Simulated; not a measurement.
```xyz
4
Lattice="2.5058 0.0000 0.0000 -1.2529 2.1701 0.0000 0.0000 0.0000 7.0949" Properties=species:S:1:pos:R:3 pbc="T T T"
B      0.0000     1.4467     1.7737
N      0.0000     0.0000     1.7737
B      1.2529     0.7234     5.3212
N      0.0000     0.0000     5.3212
```

No spin polarisation.

Level of theory: PBE-D3(BJ), PAW, 420 eV (no SOC). Settings: 15×15×5 k-points, 0.05 eV Fermi–Dirac smearing.

Estimate the width of the top valence band.

3.56 eV.

What gap character (in this cell's own zone, which can be folded) does the calculation give?

Indirect, K → M.

Each relaxation kept the symmetry of its starting cell; stability was not tested.
